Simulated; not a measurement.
Take ZnGeP₂ in the chalcopyrite structure (space group I-42d, No. 122; a = 5.4999 Å, c = 10.8444 Å) as the base. Axes: x, y, z lie along a, b, c of the conventional cell.

(Cell as relaxed with PBE.)

Levels (PAW): PBE (420 eV, scalar-relativistic without spin-orbit coupling); PBEsol (420 eV, without spin-orbit coupling).

Each level relaxes its own structure.

```
base                      PBE    PBEsol
-------------------  --------  --------
volume per atom      20.50 Å³  19.69 Å³
lattice parameter a   5.500 Å   5.424 Å
```

Perturbation: uniaxial strain ε_xx = +4.35 %, all other strain components held at zero, atoms relaxed at fixed cell.

```csv
quantity,PBE,PBEsol
energy relative to the base (free energy F),+14 meV/atom,___
"stress (xx, yy, zz, yz, xz, xy; compression positive)","(-4.88, -1.83, -1.90, 0.00, 0.00, 0.00) GPa",___
largest internal atomic displacement,0.022 Å,___
```

Predict the PBEsol column.


- energy relative to the base (free energy F), PBEsol: +15 meV/atom
- stress (xx, yy, zz, yz, xz, xy; compression positive), PBEsol: (-5.33, -2.15, -2.21, 0.00, 0.00, 0.00) GPa
- largest internal atomic displacement, PBEsol: 0.021 Å

PBE's energy relative to the base lies 0.7 meV/atom below PBEsol's. Neither level is exact; PBEsol is the comparison here, not a measurement.

Whether these cells are dynamically stable was not tested.
